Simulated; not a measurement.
Data:

```
CELL_PARAMETERS angstrom
      0.00000     2.10379     2.15365
      2.10379     0.00000     2.15365
      2.10379     2.10379     0.00000
ATOMIC_POSITIONS crystal
  O  0.00000 0.00000 0.00000
  Mg 0.50000 0.50000 0.50000
```

No spin polarisation.

Calculations: r2SCAN, no SOC, earlier PAW set. Settings: 13×13×13 k-points, 0.05 eV Fermi–Dirac smearing.

Q: Predict the hole mass and pressure.

A: 
- Hole mass (principal values) = 0.40, 2.2, 2.2 mₑ (at Γ)
- Pressure (mean of the normal stresses, compression positive) = -35.4 kbar

The levels and masses belong to the bands next to the band gap. The cells carry an imposed strain or load. Masses are band curvatures over ±0.01 Å⁻¹ around the edge. Stability against distortions was not tested. The cell was made from MgO in the rock salt structure (space group Fm-3m, No. 225) by this change: uniaxial strain ε_zz = +2.37 %.
